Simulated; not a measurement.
The parent structure is AlAs in the zinc blende structure (space group F-43m, No. 216; a = 5.678 Å).

Level of theory: plane-wave PAW DFT at the r2SCAN level (unnamed code 500 eV), spin-orbit coupling left out.

Carriers are added at fixed cell with a uniform background; the Fermi–Dirac width is that of 300 K.

One change was made to it. Results:

The valley order (the lowest conduction-band minima on the path, energy above the VBM, named in the base's zone) becomes X along ⟨100⟩ 1.89 eV; Γ 2.66 eV; L along ⟨111⟩ 2.66 eV (base: X along ⟨100⟩ 1.82 eV; L along ⟨111⟩ 2.62 eV; Γ 2.63 eV); the Fermi level relative to the doped band's edge (positive inside the band; to 0.05 eV) comes out as +0.30 eV.

Problem. Which of these changes matches the shifts?
A. holes 7.0×10^21 cm⁻³
B. holes 2.0×10^21 cm⁻³
C. electrons 5.0×10^21 cm⁻³
D. electrons 7.0×10^21 cm⁻³

Solution. B, holes 2.0×10^21 cm⁻³. For comparison, the Fermi level from band edge in the other runs: electrons 7.0×10^21 cm⁻³ gives +1.10 eV; holes 7.0×10^21 cm⁻³ gives +0.60 eV; electrons 5.0×10^21 cm⁻³ gives +0.95 eV.

Charged cell with a jellium background: band edges are those of the host's band count, energies are not comparable with the neutral cell, and many-body gap narrowing is missing. The levels and masses belong to the bands next to the band gap. No phonon test of stability was made.
